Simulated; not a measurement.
Here is the system:

```yaml
crystal:
  lattice:
    - [4.24633, 0.00000, 0.00000]
    - [2.12317, 3.67743, 0.00000]
    - [2.12317, -1.22581, 3.60996]
  atoms:
    - { symbol: Hg, position: [0.99320, 0.00340, 0.01020] }
    - { symbol: Se, position: [0.50680, 0.24660, 0.73980] }
```

No spin polarisation.

Computed with PBEsol/PAW, spin-orbit coupling left out. Γ-centred 9×9×9 mesh, Fermi–Dirac width 0.05 eV.

Q: What band gap does the calculation give?

A: Zero.

Q: Estimate the space group.

A: R3m (No. 160).

Q: What pressure (mean of the normal stresses, compression positive) does the calculation give?

A: 1.2 GPa.

A case with no gap was solved on a k-mesh chosen for an insulator, which is coarse for it. Spin-orbit coupling, missing from the scalar runs, can matter with Hg. The cells carry an imposed strain or load. No phonon test of stability was made. The final runs are not spin-polarised. The cell was made from HgSe in the zinc blende structure (space group F-43m, No. 216) by this change: biaxial strain −2.08 %, plane normal [111], relaxed out of plane. Unstrained zinc blende HgSe is itself a zero-gap semimetal with inverted bands, and the same method gives it no gap either.
